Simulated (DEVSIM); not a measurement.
Structure: TiN/SiO2/n-Si capacitor, at 300 K.

```csv
layer (left to right),material,thickness (nm),Nd (cm⁻³)
1,SiO2,4.80,-
2,Si,1900,9.2e16
```

Metal gate on the left, work function 4.7 eV. Fixed charge at the semiconductor interface -1.5e10 cm⁻² (in units of +e); no interface traps.

This is a model device: material constants are rounded textbook-type values typed into the input, and sizes, dopings and lifetimes were drawn at random. Values at 300 K.

| parameter | SiO2 | Si |
|---|---|---|
| gap (eV) | 9 | 1.124 |
| affinity (eV) | 0.9 | 4.05 |
| permittivity | 3.9 | 11.7 |
| Nc (cm⁻³) | - | 2.86e19 |
| Nv (cm⁻³) | - | 3.1e19 |

DEVSIM, 1D Poisson equation in equilibrium, Boltzmann statistics, complete ionisation; no quantum confinement or tunnelling. Metal contacts follow the ideal Schottky-Mott rule: no Fermi-level pinning, no interface dipoles.

The fixed charge was swept, all else fixed.

| fixed charge (cm^-2) | threshold voltage (band bending 2φF) (V) | flat-band voltage (V) |
|---|---|---|
| -1.88e12 | -0.13 | 0.92 |
| -9.45e11 | -0.33 | 0.71 |
| -1.5e10 | -0.54 | 0.50 |
| 9.15e11 | -0.75 | 0.30 |
| 1.84e12 | -0.95 | 0.09 |

From the first row to the last the threshold voltage (band bending 2φF) goes from -0.13 to -0.95. From the first row to the last the flat-band voltage goes from 0.92 to 0.09.
